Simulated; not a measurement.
Effect of biaxial strain +2.50 %, plane normal [001], relaxed out of plane on CdF2

Take CdF2 in the fluorite structure (space group Fm-3m, No. 225; a = 5.384 Å) as the base. Axes: x, y, z lie along the cube axes.

It is then changed as follows: tensile biaxial strain of 2.50 % in the plane normal to [001], as in epitaxy on a mismatched substrate; the out-of-plane cell vector and the atoms relax.

All numbers come from PBEsol (PAW, no spin-orbit coupling). Settings: 11×11×11 k-points, 0.05 eV Fermi–Dirac smearing.

The space group becomes I4/mmm (No. 139) (base: Fm-3m (No. 225)) and the shortest interatomic distance goes up by 0.0253 Å to 2.357 Å. The energy rises by 9.7 meV/atom and the pressure (mean of the normal stresses, compression positive) goes from zero to -3.15 GPa. The band gap shrinks by 0.175 eV (2.94 eV → 2.77 eV) and the gap character is indirect, X–R (71 % along) → Γ. The smallest direct gap drops by 0.124 eV, from 3.43 eV to 3.30 eV and the electron mass is still 0.37 mₑ (at Γ). The out-of-plane strain comes out as -1.80 % and the ratio −ε⊥/ε∥ amounts to 0.72. The mean in-plane stress (compression positive) amounts to -4.7 GPa.

Effective masses come from finite differences of ±0.01 Å⁻¹. No phonon test of stability was made. Labels are those of the standard path for the cell's own space group.
